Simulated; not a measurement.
Functionals compared on O on the 1x1 (100) surface of rock-salt TiN (cut with top plane N + Ti), one in a 2x2 cell, started at the site 'bridge N-Ti (span 2.1 Å)', in the program (plane waves, PAW). The structure was relaxed with PBE; the other rows are single points on it, each with its references at the same level. Cutoff 420 eV (500 eV for r2SCAN).

Host crystal: rock-salt TiN, a metal or without a clear band gap (PBE).

Model: 33-atom slab, 6.5 Å thick at the start under the adsorbate (thin: gaps and levels are the slab's own), 5x5x1 mesh, Fermi-Dirac 0.1 eV, dipole correction, 16 atoms held, the rest relaxed; symmetry of the start imposed; no spin, no spin-orbit, no U, no dispersion correction. At the end it is bonded to Ti. In PBE it is, or lies within 0.03 eV of, the lowest of the starts that converged. These notes are the PBE run's. Adsorption energies are against ½ O2(g). A negative adsorption energy means that the adsorbate is more stable on the surface than in its reference.

```json
[
 {"functional": "PBE", "adsorption energy (eV)": "-2.88", "work function of the top face (eV)": "5.50", "change of the work function (eV)": "2.68", "rough cost of the single point": "–"},
 {"functional": "RPBE", "adsorption energy (eV)": "(withheld)", "work function of the top face (eV)": "(withheld)", "change of the work function (eV)": "(withheld)", "rough cost of the single point": "very roughly 70 core-seconds"},
 {"functional": "r2SCAN", "adsorption energy (eV)": "-3.18", "work function of the top face (eV)": "5.53", "change of the work function (eV)": "2.80", "rough cost of the single point": "about 2.4 core-minutes (a rough figure)"}
]
```

**Question.** Some entries are withheld; supply them.

**Answer.** 
- RPBE, adsorption energy (eV): -2.85
- RPBE, work function of the top face (eV): 5.34
- RPBE, change of the work function (eV): 2.71

The program is an electronic-structure code.
